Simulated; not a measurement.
Starting geometry of a relaxation of a model of amorphous silicon (Si₁₂₈), as a machine-learned potential (CHGNet) left it. It is a model cell: composition and starting density were chosen by hand, and all elements were melted together.

```
CELL_PARAMETERS angstrom
     13.81505     0.00000     0.00000
      0.00000    13.81505     0.00000
      0.00000     0.00000    13.81505
ATOMIC_POSITIONS crystal
  Si 0.75163 0.25351 0.02647
  Si 0.85991 0.90965 0.10847
  Si 0.04641 0.70678 0.03165
  Si 0.32910 0.24634 0.86076
  Si 0.91371 0.70992 0.28372
  Si 0.75105 0.06511 0.44678
  Si 0.90346 0.48210 0.08075
  Si 0.35660 0.01931 0.34685
  Si 0.50427 0.08070 0.28939
  Si 0.26943 0.51619 0.88322
  Si 0.05698 0.26451 0.17543
  Si 0.47751 0.34024 0.58172
  Si 0.33872 0.48144 0.37034
  Si 0.30094 0.81050 0.91205
  Si 0.63490 0.71923 0.49604
  Si 0.16072 0.54958 0.38319
  Si 0.69704 0.21807 0.74323
  Si 0.59658 0.00851 0.17002
  Si 0.01700 0.61153 0.89316
  Si 0.02327 0.56129 0.48816
  Si 0.54652 0.89046 0.88781
  Si 0.13309 0.02608 0.85004
  Si 0.90572 0.19429 0.96836
  Si 0.97264 0.07137 0.35765
  Si 0.78481 0.78290 0.19590
  Si 0.45720 0.65560 0.82114
  Si 0.62188 0.96948 0.65371
  Si 0.65260 0.10248 0.04073
  Si 0.57644 0.60251 0.25917
  Si 0.81201 0.71457 0.92715
  Si 0.76614 0.98621 0.99044
  Si 0.12298 0.12820 0.70756
  Si 0.56667 0.42378 0.87596
  Si 0.72144 0.68190 0.06627
  Si 0.82418 0.35956 0.30079
  Si 0.14863 0.10405 0.00101
  Si 0.94277 0.82859 0.98112
  Si 0.87724 0.61965 0.42379
  Si 0.02782 0.39056 0.48872
  Si 0.83568 0.42112 0.81984
  Si 0.38054 0.83301 0.56723
  Si 0.65070 0.98915 0.33495
  Si 0.30488 0.35880 0.61474
  Si 0.99519 0.36759 0.30417
  Si 0.18055 0.25843 0.94236
  Si 0.30008 0.11233 0.08532
  Si 0.77273 0.50198 0.68924
  Si 0.51739 0.85889 0.14183
  Si 0.19936 0.38744 0.48600
  Si 0.61848 0.56251 0.41749
  Si 0.35531 0.28832 0.13058
  Si 0.47840 0.06354 0.63397
  Si 0.62081 0.76558 0.23996
  Si 0.96641 0.19635 0.66593
  Si 0.97108 0.34025 0.75534
  Si 0.99162 0.93262 0.85026
  Si 0.96896 0.00771 0.19560
  Si 0.44250 0.18415 0.52239
  Si 0.26011 0.84706 0.15987
  Si 0.97699 0.61263 0.16222
  Si 0.62614 0.54272 0.76591
  Si 0.51554 0.73994 0.61690
  Si 0.20972 0.03451 0.59474
  Si 0.99889 0.85023 0.69808
  Si 0.25377 0.23301 0.71410
  Si 0.40868 0.56885 0.24173
  Si 0.69003 0.83481 0.95930
  Si 0.57891 0.10425 0.76254
  Si 0.34528 0.96629 0.67308
  Si 0.59841 0.82612 0.73892
  Si 0.86610 0.54687 0.93026
  Si 0.88334 0.87547 0.56782
  Si 0.29273 0.96584 0.83922
  Si 0.53955 0.05899 0.91706
  Si 0.11889 0.89231 0.57761
  Si 0.42484 0.87761 0.40897
  Si 0.98640 0.68431 0.74031
  Si 0.68217 0.21563 0.46541
  Si 0.24906 0.01005 0.21370
  Si 0.37447 0.09121 0.93160
  Si 0.54726 0.50440 0.02176
  Si 0.49312 0.58209 0.67152
  Si 0.02549 0.31636 0.90984
  Si 0.80283 0.72862 0.53288
  Si 0.23020 0.76291 0.54389
  Si 0.09080 0.41306 0.65941
  Si 0.70625 0.32272 0.87666
  Si 0.82859 0.65910 0.68247
  Si 0.10617 0.90979 0.20957
  Si 0.00542 0.13162 0.08783
  Si 0.07768 0.58053 0.64728
  Si 0.28915 0.69049 0.25353
  Si 0.34477 0.50162 0.69240
  Si 0.23523 0.63505 0.65450
  Si 0.22309 0.24762 0.39271
  Si 0.18565 0.71682 0.38560
  Si 0.65068 0.30474 0.60453
  Si 0.04873 0.80828 0.33493
  Si 0.07369 0.20566 0.33236
  Si 0.39636 0.40343 0.84187
  Si 0.84689 0.19743 0.39164
  Si 0.83000 0.11359 0.72068
  Si 0.49739 0.36117 0.31952
  Si 0.21340 0.73934 0.03849
  Si 0.10748 0.47274 0.92636
  Si 0.33246 0.32530 0.29268
  Si 0.40333 0.46924 0.10367
  Si 0.19510 0.32169 0.09852
  Si 0.15978 0.48398 0.09203
  Si 0.66851 0.52822 0.13469
  Si 0.28766 0.67296 0.81182
  Si 0.53801 0.21114 0.38402
  Si 0.59069 0.84163 0.38822
  Si 0.28863 0.57870 0.03908
  Si 0.39902 0.81593 0.25512
  Si 0.70688 0.70502 0.79168
  Si 0.77107 0.48500 0.40979
  Si 0.48826 0.45942 0.45913
  Si 0.77804 0.00299 0.60157
  Si 0.29456 0.11809 0.47031
  Si 0.08034 0.50293 0.23977
  Si 0.90622 0.28224 0.53047
  Si 0.55520 0.66424 0.96411
  Si 0.45529 0.79862 0.99476
  Si 0.00410 0.92400 0.45275
  Si 0.78162 0.40116 0.55624
  Si 0.87132 0.05217 0.87286
  Si 0.77363 0.39199 0.14100
```

All values below come from PBE, scalar-relativistic without spin-orbit coupling (plane waves to 420 eV, PAW). Sampling: the zone centre alone; Fermi-Dirac width 0.05 eV; no spin polarisation. One k-point is coarse where levels lie close to the Fermi energy, as here: forces can move by some tenths of an eV/Å on a denser mesh. The cell may change its volume and shape.

Neighbours within Si-Si 2.66 Å count as bonded.

What does the relaxation do?

The energy falls by 73 meV/atom in 46 steps, and the largest force component goes from 0.91 to 0.025 eV/Å. The calculation finished and met its thresholds. The volume changes by +0.5 %, to 2650.1 Å³ (the energy change holds a step of up to some meV/atom where a fresh plane-wave basis is taken at the new cell). Stress components of up to 0.0 GPa stay. Mean coordination at one set of cut-offs (metal atoms count anions alone where O, N, F or Cl are present): Si 3.98 to 4.00. A later run seeded with moments lost them.

Which 6 atoms move most, and how (Å, apart from the cell's own change and a common shift)?


| atom | dx | dy | dz |
|---|---|---|---|
| Si115 | -0.25 | 1.40 | -2.08 |
| Si13 | 0.86 | -0.42 | -1.34 |
| Si107 | 0.93 | -1.17 | 0.39 |
| Si103 | 1.27 | 0.24 | -0.83 |
| Si92 | 0.53 | 0.76 | 0.76 |
| Si78 | -1.07 | -0.37 | 0.26 |
